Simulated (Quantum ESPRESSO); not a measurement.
# Worked example: self-consistent single point of AlH₃ (Cmcm, 24 atoms in the cell) in Quantum ESPRESSO

Level of theory: LDA (PZ), GBRV 1.5 ultrasoft (LDA) pseudopotentials (plane waves; Quantum ESPRESSO 7.5).

Input as run:

```fortran
&control
   calculation = 'scf'
   outdir = './work'
   pseudo_dir = './'
   tprnfor = .true.
   tstress = .true.
/
&system
   ibrav = 9
   celldm(1) = 12.2225784987
   celldm(2) = 1.705798318158
   celldm(3) = 1.011085497479
   nat = 24
   ntyp = 2
   ecutwfc = 40
   ecutrho = 200
   occupations = 'smearing'
   smearing = 'fermi-dirac'
   degauss = 0.00147
/
&electrons
   conv_thr = 1.0e-11
/
ATOMIC_SPECIES
Al    26.9815  al_lda_v1.uspp.F.UPF
H      1.0080  h_lda_v1.4.uspp.F.UPF
ATOMIC_POSITIONS crystal
Al   -0.5000000000    0.0000000000    0.0000000000
Al   -0.5000000000    0.0000000000   -0.5000000000
Al    0.0000000000    0.5000000000    0.0000000000
Al    0.0000000000    0.5000000000   -0.5000000000
Al   -0.5000000000    0.5000000000    0.0000000000
Al   -0.5000000000    0.5000000000   -0.5000000000
H    -0.2068800000    0.4115800000   -0.0503600000
H    -0.7931200000    0.5884200000   -0.9496400000
H    -0.7931200000    0.5884200000   -0.5503600000
H    -0.2068800000    0.4115800000   -0.4496400000
H    -0.4115800000    0.2068800000   -0.9496400000
H    -0.5884200000    0.7931200000   -0.0503600000
H    -0.5884200000    0.7931200000   -0.4496400000
H    -0.4115800000    0.2068800000   -0.5503600000
H    -0.7856300000    0.2143700000   -0.0562600000
H    -0.2143700000    0.7856300000   -0.9437400000
H    -0.2143700000    0.7856300000   -0.5562600000
H    -0.7856300000    0.2143700000   -0.4437400000
H    -0.5438600000    0.4561400000   -0.2500000000
H    -0.4561400000    0.5438600000   -0.7500000000
H    -0.0066600000    0.5791800000   -0.2500000000
H    -0.9933400000    0.4208200000   -0.7500000000
H    -0.5791800000    0.0066600000   -0.7500000000
H    -0.4208200000    0.9933400000   -0.2500000000
K_POINTS automatic
3 3 3  0 0 0
```

The program printed (abridged):

```
     G-vector sticks info
     --------------------
     sticks:   dense  smooth     PW     G-vecs:    dense   smooth      PW
     Sum        2033    1625    451                75167    53849    8029

     bravais-lattice index     =            9
     lattice parameter (alat)  =      12.2226  a.u.
     unit-cell volume          =    1574.6139 (a.u.)^3
     number of atoms/cell      =           24
     number of atomic types    =            2
     number of electrons       =        36.00
     number of Kohn-Sham states=           22
     kinetic-energy cutoff     =      40.0000  Ry
     charge density cutoff     =     200.0000  Ry
     scf convergence threshold =      1.0E-11
     mixing beta               =       0.7000
     number of iterations used =            8  plain     mixing
     Exchange-correlation=  SLA  PZ   NOGX NOGC
                           (   1   1   0   0   0   0   0)

     crystal axes: (cart. coord. in units of alat)
               a(1) = (   0.500000   0.852899   0.000000 )
               a(2) = (  -0.500000   0.852899   0.000000 )
               a(3) = (   0.000000   0.000000   1.011085 )

     reciprocal axes: (cart. coord. in units 2 pi/alat)
               b(1) = (  1.000000  0.586236 -0.000000 )
               b(2) = ( -1.000000  0.586236  0.000000 )
               b(3) = (  0.000000 -0.000000  0.989036 )

     ./al_lda_v1.uspp.F.UPF
     Pseudo is Ultrasoft + core correction, Zval =  3.0
     Using radial grid of  893 points,  3 beta functions with:
     Q(r) pseudized with  8 coefficients,  rinner =    0.900   0.900   0.900
                                                       0.900   0.900

     ./h_lda_v1.4.uspp.F.UPF
     Pseudo is Ultrasoft, Zval =  1.0
     Using radial grid of  615 points,  2 beta functions with:
     Q(r) pseudized with  8 coefficients,  rinner =    0.700

     atomic species   valence    mass     pseudopotential
   [... lines left out ...]
        22        H      tau(  22) = (  -0.7070800  -0.4883018  -0.7583141  )
        23        H      tau(  23) = (  -0.2929200  -0.4883018  -0.7583141  )
        24        H      tau(  24) = (  -0.7070800   0.4883018  -0.2527714  )

     number of k points=     8  Fermi-Dirac smearing, width (Ry)=  0.0015
                       cart. coord. in units 2pi/alat
        k(    1) = (   0.0000000   0.0000000   0.0000000), wk =   0.0740741
        k(    2) = (   0.0000000   0.0000000   0.3296787), wk =   0.1481481
        k(    3) = (  -0.3333333   0.1954119   0.0000000), wk =   0.2962963
        k(    4) = (  -0.3333333   0.1954119   0.3296787), wk =   0.5925926
        k(    5) = (   0.0000000   0.3908239   0.0000000), wk =   0.1481481
        k(    6) = (   0.0000000   0.3908239   0.3296787), wk =   0.2962963
        k(    7) = (   0.6666667  -0.0000000   0.0000000), wk =   0.1481481
        k(    8) = (   0.6666667  -0.0000000   0.3296787), wk =   0.2962963

     Dense  grid:    75167 G-vectors     FFT dimensions: (  60,  60,  60)

     Smooth grid:    53849 G-vectors     FFT dimensions: (  50,  50,  50)

     Initial potential from superposition of free atoms

     starting charge      35.9867, renormalised to      36.0000
     Self-consistent Calculation

     iteration #  1     ecut=    40.00 Ry     beta= 0.70
     Davidson diagonalization with overlap
     ethr =  1.00E-02,  avg # of iterations =  2.9

     total energy              =     -60.48400404 Ry
     estimated scf accuracy    <       1.03434702 Ry

     iteration #  2     ecut=    40.00 Ry     beta= 0.70
     Davidson diagonalization with overlap
     ethr =  2.87E-03,  avg # of iterations =  1.0

     negative rho (up, down):  3.255E-05 0.000E+00

     total energy              =     -60.54164255 Ry
     estimated scf accuracy    <       0.01885445 Ry

     iteration #  3     ecut=    40.00 Ry     beta= 0.70
     Davidson diagonalization with overlap
     c_bands:  1 eigenvalues not converged
     ethr =  5.24E-05,  avg # of iterations =  9.9

     negative rho (up, down):  1.820E-04 0.000E+00

     total energy              =     -60.54726759 Ry
     estimated scf accuracy    <       0.00049556 Ry

   [... 4 blocks of this kind left out ...]

     iteration #  8     ecut=    40.00 Ry     beta= 0.70
     Davidson diagonalization with overlap
     ethr =  4.37E-11,  avg # of iterations =  2.0

     negative rho (up, down):  2.379E-04 0.000E+00

     total energy              =     -60.54738253 Ry
     estimated scf accuracy    <          2.9E-10 Ry

     iteration #  9     ecut=    40.00 Ry     beta= 0.70
     Davidson diagonalization with overlap
     ethr =  8.04E-13,  avg # of iterations =  2.6

     negative rho (up, down):  2.379E-04 0.000E+00
     End of self-consistent calculation

          k = 0.0000 0.0000 0.0000 (  6781 PWs)   bands (ev):

    -8.6517  -6.4052  -5.3904  -5.3343  -4.4832  -4.3347  -3.6542  -3.6287
    -3.1352  -2.6587  -2.6285  -2.5559  -2.4396  -2.4185  -2.3711  -0.0754
     0.1545   0.4551   4.0713   5.0384   5.5294   5.7113

          k = 0.0000 0.0000 0.3297 (  6713 PWs)   bands (ev):

    -8.3145  -7.3579  -5.0531  -4.9972  -4.1399  -4.0722  -4.0118  -3.5360
    -3.4298  -3.4117  -2.9729  -2.8983  -2.8119  -0.9105  -0.8307  -0.8202
     0.1198   0.2819   4.2806   5.0751   5.3165   5.6965

   [... 6 blocks of this kind left out ...]

     the Fermi energy is     2.2701 ev

!    total energy              =     -60.54738253 Ry
     estimated scf accuracy    <          5.0E-12 Ry
     smearing contrib. (-TS)   =       0.00000000 Ry
     internal energy E=F+TS    =     -60.54738253 Ry

     The total energy is F=E-TS. E is the sum of the following terms:
     one-electron contribution =       0.35034022 Ry
     hartree contribution      =      10.50967328 Ry
     xc contribution           =     -37.85832696 Ry
     ewald contribution        =     -33.54906907 Ry

     convergence has been achieved in   9 iterations

     negative rho (up, down):  2.379E-04 0.000E+00

     Forces acting on atoms (cartesian axes, Ry/au):

     atom    1 type  1   force =    -0.00000000   -0.00000000    0.00000000
     atom    2 type  1   force =     0.00000000    0.00000000    0.00000000
     atom    3 type  1   force =    -0.00000000    0.00000000    0.00000000
     atom    4 type  1   force =     0.00000000   -0.00000000    0.00000000
     atom    5 type  1   force =     0.00000000    0.00000000    0.00000000
     atom    6 type  1   force =     0.00000000    0.00000000    0.00000000
     atom    7 type  2   force =     0.00206308   -0.00150059   -0.00266208
     atom    8 type  2   force =    -0.00206308    0.00150059    0.00266208
     atom    9 type  2   force =    -0.00206308    0.00150059   -0.00266208
     atom   10 type  2   force =     0.00206308   -0.00150059    0.00266208
     atom   11 type  2   force =     0.00206308    0.00150059    0.00266208
   [... lines left out ...]
     atom   13 type  2   force =    -0.00206308   -0.00150059    0.00266208
     atom   14 type  2   force =     0.00206308    0.00150059   -0.00266208
     atom   15 type  2   force =     0.00000000   -0.00215704   -0.00254496
     atom   16 type  2   force =     0.00000000    0.00215704    0.00254496
     atom   17 type  2   force =     0.00000000    0.00215704   -0.00254496
     atom   18 type  2   force =     0.00000000   -0.00215704    0.00254496
     atom   19 type  2   force =     0.00000000   -0.00406605    0.00000000
     atom   20 type  2   force =     0.00000000    0.00406605    0.00000000
     atom   21 type  2   force =    -0.00219421    0.00228943    0.00000000
     atom   22 type  2   force =     0.00219421   -0.00228943    0.00000000
     atom   23 type  2   force =    -0.00219421   -0.00228943    0.00000000
     atom   24 type  2   force =     0.00219421    0.00228943    0.00000000

     Total force =     0.015052     Total SCF correction =     0.000001

     negative rho (up, down):  2.379E-04 0.000E+00
          total   stress  (Ry/bohr**3)                   (kbar)     P=        1.20
   0.00001115   0.00000000   0.00000000            1.64        0.00        0.00
   0.00000000   0.00001456   0.00000000            0.00        2.14        0.00
   0.00000000   0.00000000  -0.00000129            0.00        0.00       -0.19

   JOB DONE.
```

The run converged in 9 iterations.

The starting cell comes from a database of computed structures (which also holds hypothetical and non-ambient phases and stackings), without a prior relaxation at this level.
